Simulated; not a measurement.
InP under load (space group Imm2), PBEsol with spin-orbit coupling, rigid bands. Condition of this run: uniaxial stress along [110] of 1 GPa (compression positive) (the target of the relaxation). Band gap 0.53 eV, N_c = 3.03e17 cm⁻³ and N_v = 1.03e19 cm⁻³ at 300 K, conductivity masses along x (a = (-0.02, 2.92, 2.96) Å; b = (2.92, -0.02, 2.96) Å; c = (2.91, 2.91, 0.00) Å) of 0.0572 mₑ (electrons) and 0.350 mₑ (holes). Take k_BT = 0.02585 eV.

Problem. What thermal injection velocity √(2k_BT/πm) limits a ballistic channel along the direction named?

Solution. 2.25e7 cm/s for electrons and 9.09e6 cm/s for holes, a ratio of √(m_h/m_e) = 2.47, for dilute carriers.

Problem. Find the intrinsic carrier density and the intrinsic Fermi level.

Solution. n_i = √(N_c N_v) exp(−E_g/2k_BT) = 1.77e18 × exp(−10.25) = 6.2e13 cm⁻³. The level lies (k_BT/2) ln(N_v/N_c) = 46 meV from mid-gap (positive towards the conduction band). Each 0.1 eV added to the gap lowers n_i by a factor of 6.9.

Rigid bands with the computed gap; masses take one relaxation time for all states.
